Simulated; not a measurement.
## Worked sum: formation energy of V_Ru in Ru (hcp, P6₃/mmc)

This concerns the formation energy of V_Ru in Ru (hcp, P6₃/mmc). Reaction: 35 Ru (hcp) → cell A.

A: a supercell of 36 sites of Ru (hcp, P6₃/mmc) with one empty Ru site amid 12 Ru; spin state with PBE: run without spin.

Setting: static, neutral cells (PAW) whose structures rest at the PBE level. The program runs with its PAW set soft_1. Other levels take these structures. The lattices are those relaxed with PBE, so at other levels the solids can be strained, which adds to the spread. Larger cells are relaxed from a start prepared with the learned potential CHGNet, on a coarser mesh till forces fall under 0.03 eV/Å, which some starts already meet. A dispersion term (D3(BJ), or D4 for r2SCAN) was computed beside these levels and is taken off wherever the name lacks it. Space groups of crystals are read within 0.01 Å. Mesh and cell size may move defect energies by 0.1 eV or more. Cell A has symmetry P-6m2 within 0.02 Å and got no random move, so less symmetric positions, which may lie lower, weren't tried.

Total energies of the cells in eV, at zero smearing width. They compare only within one column; the weights balance every element.

| cell | atoms | weight | PBE | PBEsol |
|---|---|---|---|---|
| A: Ru:V_Ru | 35 | +1 | -205752.98365 | -203575.38149 |
| Ru (hcp) | 36 | −35/36 | -211634.48708 | -209395.22490 |

PBE: (-205752.98365) − 35/36 × (-211634.48708) = 2.768 eV.

PBEsol: (-203575.38149) − 35/36 × (-209395.22490) = 3.309 eV.

What follows from the PBE value: With the reservoirs of the reaction as written, and without entropy terms or charged states, the share of sites that hold the defect in equilibrium is exp(−2.77 eV/k_BT) = 1.1×10^-14 at 1000 K.
